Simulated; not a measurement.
A 48-atom cell of Cu on the Al site in CuAl2 (I4/mcm), charge 0, off equilibrium (a step of a relaxation). Computed with PBE, PAW (plane waves to 420 eV). 4×4×4 shifted k-points, no spin polarisation. The relaxation began from host sites. No random moves were made, so the site's symmetry is held.

```
48
Lattice="6.057 6.057 0.000 -6.057 6.057 0.000 0.000 0.000 9.753" Properties=species:S:1:pos:R:3 pbc="T T T"
Cu    -0.960     2.069     2.438
Al    -3.988     5.098     0.000
Al     0.960     2.069     0.000
Al    -0.960     3.988     0.000
Al    -2.069     5.098     2.438
Al    -3.988     7.017     2.438
Al     0.960     3.988     2.438
Al    -2.069     7.017     0.000
Al     2.069     5.098     0.000
Al    -0.960     8.126     2.438
Al     3.988     5.098     2.438
Al     2.069     7.017     2.438
Al     0.960     8.126     0.000
Al    -0.960    10.046     0.000
Al     3.988     7.017     0.000
Al     0.960    10.046     2.438
Cu     0.000     0.000     1.219
Cu     0.000     0.000     3.658
Cu    -3.029     3.029     1.219
Cu    -3.029     3.029     3.658
Cu     3.029     3.029     1.219
Cu     3.029     3.029     3.658
Cu     0.000     6.057     1.219
Cu     0.000     6.057     3.658
Al    -0.960     2.069     7.315
Al    -3.988     5.098     4.877
Al     0.960     2.069     4.877
Al    -0.960     3.988     4.877
Al    -2.069     5.098     7.315
Al    -3.988     7.017     7.315
Al     0.960     3.988     7.315
Al    -2.069     7.017     4.877
Al     2.069     5.098     4.877
Al    -0.960     8.126     7.315
Al     3.988     5.098     7.315
Al     2.069     7.017     7.315
Al     0.960     8.126     4.877
Al    -0.960    10.046     4.877
Al     3.988     7.017     4.877
Al     0.960    10.046     7.315
Cu     0.000     0.000     6.096
Cu     0.000     0.000     8.534
Cu    -3.029     3.029     6.096
Cu    -3.029     3.029     8.534
Cu     3.029     3.029     6.096
Cu     3.029     3.029     8.534
Cu     0.000     6.057     6.096
Cu     0.000     6.057     8.534
```

Question: Which atoms (counted from 1) feel the largest forces, and how much energy is released by the end of this relaxation?

Answer: 
| atom | Fx | Fy | Fz | size (eV/Å) |
|---|---|---|---|---|
| Al7 | -0.18 | -0.18 | 0.00 | 0.25 |
| Al15 | 0.10 | 0.10 | 0.20 | 0.25 |
| Al39 | 0.10 | 0.10 | -0.20 | 0.25 |
Relaxation lowers the energy by 0.059 eV.
